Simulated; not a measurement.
H on the 1x1 (100) surface of Ti3AlC (cut with top plane Al + Ti), one in a 1x1 cell, energies for each (17.5 Å²). Energies are against ½ H2(g), without zero-point or thermal terms; each row is named by its start.

Host crystal: Ti3AlC, a metal or without a clear band gap (PBE).

The numbers are results of PBE (plane waves to 420 eV, PAW), not measurements.

Task: Which site binds most strongly?
A. bridge Al-Ti (span 3.0 Å)
B. top Ti
C. hollow Al-Al-Ti-Ti over Ti at depth 2.1 Å
D. top Al

Result: A, bridge Al-Ti (span 3.0 Å). Adsorption energies: bridge Al-Ti (span 3.0 Å) -0.28 eV; hollow Al-Al-Ti-Ti over Ti at depth 2.1 Å -0.14 eV; top Al -0.05 eV; top Ti 0.40 eV.
